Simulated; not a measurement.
Defect migration in tetragonal SrTiO3: interstitial Na, charge state +1. Level of theory: PBE, PAW (plane waves to 420 eV).

80-site cell at the relaxed PBE lattice, one k-point at (0.250, 0.250, 0.250), smearing 0.01 eV, spin-restricted, no finite-size correction. No zero-point or tunnelling terms. The charge state is imposed; whether it is stable for some Fermi level was not computed. Sites that were not tried may lie lower.

Barriers: single points on a 2×2×2 k-point mesh shifted by half a step at the bands' geometries.

The step: several atoms move together, Na the farthest. Atoms about the jump, Cartesian Å from the middle of the jump, before and after:

```
atom     x0     y0     z0     x1     y1     z1
----  -----  -----  -----  -----  -----  -----
Na1    0.82  -0.82  -0.73  -0.82   0.82   0.73
O2     0.30  -0.35   1.26   0.61  -0.60   1.44
O3     1.80   1.06  -0.83   1.68   0.83  -0.73
O4    -1.06  -1.84  -0.83  -0.83  -1.68  -0.73
O5     0.60   2.37   1.29   0.60   2.24   1.46
Sr6   -1.04   1.05  -0.74  -0.82   0.82  -1.58
O7    -2.42  -0.64   1.28  -2.24  -0.60   1.47
Ti8   -0.81  -1.96   1.27  -0.83  -1.98   1.12
Ti9    1.98   0.82   1.26   1.98   0.82   1.12
Sr10  -0.84   0.85   3.21  -0.82   0.82   3.26
Sr11   2.48  -2.51  -0.80   1.93  -1.93  -0.83
O12    0.41  -0.46  -2.83   0.59  -0.59  -2.94
O13   -2.21   2.17   1.17  -2.25   2.25   1.45
Ti14  -0.82  -1.96  -2.71  -0.82  -2.05  -2.87
Ti15  -3.61   0.82   1.26  -3.62   0.82   1.12
Ti16   1.98   0.83  -2.71   2.05   0.82  -2.87
Ti17  -0.81   3.63   1.26  -0.82   3.62   1.12
O18    3.10  -0.70   0.95   3.36  -0.55   1.09
O19   -3.59   0.76  -0.82  -3.31   0.82  -0.73
O20   -2.34  -0.58  -2.93  -2.23  -0.59  -2.94
O21   -0.79   3.57  -0.82  -0.82   3.32  -0.73
O22    2.02   0.74   3.14   2.20   0.82   3.20
O23    0.54   2.30  -2.93   0.59   2.24  -2.93
O24    0.65  -3.14   0.96   0.56  -3.35   1.08
O25   -0.79  -2.06   3.14  -0.81  -2.20   3.20
```

Problem. Predict the transition state.

Solution. 
```csv
atom,x,y,z
Na1,-0.11,0.07,0.21
O2,0.79,-0.96,1.60
O3,1.78,0.69,-0.77
O4,-0.69,-1.85,-0.77
O5,0.39,2.02,1.19
Sr6,-1.20,1.22,-1.39
O7,-2.07,-0.44,1.20
Ti8,-0.75,-2.12,1.38
Ti9,2.13,0.86,1.32
Sr10,-0.81,0.84,3.14
Sr11,2.04,-1.99,-0.71
O12,0.45,-0.49,-2.94
O13,-2.35,2.32,1.15
Ti14,-0.76,-1.91,-2.65
Ti15,-3.50,0.83,1.08
Ti16,1.98,0.83,-2.65
Ti17,-0.74,3.57,1.08
O18,3.49,-0.42,1.14
O19,-3.63,0.87,-0.83
O20,-2.30,-0.54,-2.80
O21,-0.88,3.61,-0.84
O22,2.10,0.95,3.17
O23,0.52,2.28,-2.83
O24,0.35,-3.61,1.18
O25,-1.03,-2.17,3.20
```
It lies 0.86 eV above the start and 0.68 eV above the end. The check of the saddle point's order was inconclusive.
